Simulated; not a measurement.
Base system: AlN in the rock salt structure (space group Fm-3m, No. 225; a = 4.071 Å; a model cell, its experimental status unchecked).

All numbers come from PBE (plane waves to 420 eV, PAW, no spin-orbit coupling).

For the base:

```
Item                            Value
----------------------------  -------
Gap between the host's bands  4.44 eV
```

One thing is altered: 0.00843 holes added to each cell, a density of 5.0×10^20 cm⁻³, with a uniform compensating background at fixed cell and a 300 K Fermi–Dirac width.

Q: How does this affect the gap between the host's bands?

A: The gap between the host's bands grows by 0.01 eV, from 4.44 eV to 4.45 eV.

Q: How does this affect the Fermi level from band edge?

A: The Fermi level relative to the doped band's edge (positive inside the band; to 0.05 eV) amounts to +0.05 eV.

Charged cell with a jellium background: band edges are those of the host's band count, energies are not comparable with the neutral cell, and many-body gap narrowing is missing. Stability against distortions was not tested. The base started in P3_121 and relaxed to Fm-3m at this level. This is not the structure that AlN has at room temperature and ambient pressure.

The program is a quantum-chemistry and plane-wave code.
